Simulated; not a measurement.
A computed series for ZnS: response to strain

Base system: ZnS in the wurtzite structure (space group P6_3mc, No. 186; a = 3.845 Å, c = 6.306 Å). Axes: x lies along a and z along c of the hexagonal cell.

Strains are applied to the cell and any free atomic positions relax; under biaxial strain the out-of-plane vector relaxes too.

Method: PBE, without spin-orbit coupling.

Candidates:
(a) biaxial strain +2.28 %, plane normal [001]
(b) tensor shear ε_yz = −0.98 %
(c) isotropic strain −2.62 %

For the base:

Band gap: 2.08 eV

Q: Order them by band gap, highest first.

A: (c) isotropic strain −2.62 % (2.44 eV), (b) tensor shear ε_yz = −0.98 % (2.06 eV), (a) biaxial strain +2.28 %, plane normal [001] (1.93 eV)

Stability against distortions was not tested.
